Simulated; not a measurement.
# ZnS: tensor shear ε_xz = +1.00 %

Start from ZnS in the wurtzite structure (space group P6_3mc, No. 186; a = 3.8453 Å, c = 6.3052 Å). Axes: x lies along a and z along c of the hexagonal cell.

One thing is altered: a pure shear with ε_xz = ε_zx = 0.0100, atoms relaxed at fixed cell.

All numbers come from DFT with PBE, PAW potentials and a 420 eV plane-wave cutoff, no SOC. k-mesh 10×10×5 (Γ-centred); smearing 0.05 eV (Fermi–Dirac).

The volume per atom stays 20.18 Å³ and the space group changes from P6_3mc (No. 186) to Cc (No. 9). The energy increases by 0.7 meV/atom and the pressure (mean of the normal stresses, compression positive) stays 0.00 GPa. The band gap falls by 0.02 eV, from 2.08 eV to 2.06 eV and the gap character stays direct at Γ. The electron mass changes from 0.16 mₑ along c, 0.18 mₑ across (at Γ) to 0.16 mₑ along z, 0.18 mₑ across (at Γ) and the valence-band top at Γ (three highest levels, from the VBM) goes from 0.00, 0.00, -0.07 eV to 0.00, -0.02, -0.11 eV. The stress (xx, yy, zz, yz, xz, xy; compression positive) is (-0.02, 0.00, 0.01, 0.00, -0.55, 0.00) GPa.

Final structure:

```xyz
4
Lattice="3.8453 0.0000 0.0385 -1.9226 3.3301 -0.0192 0.0631 0.0000 6.3052" Properties=species:S:1:pos:R:3 pbc="T T T"
Zn    -0.0056     2.2198     0.0015
Zn     1.9485     1.1103     3.1733
S      0.0293     2.2206     2.3630
S      1.9834     1.1095     5.5348
```

The cells carry an imposed strain or load. Masses are band curvatures over ±0.01 Å⁻¹ around the edge. Whether these cells are dynamically stable was not tested. Labels are those of the standard path for the cell's own space group.
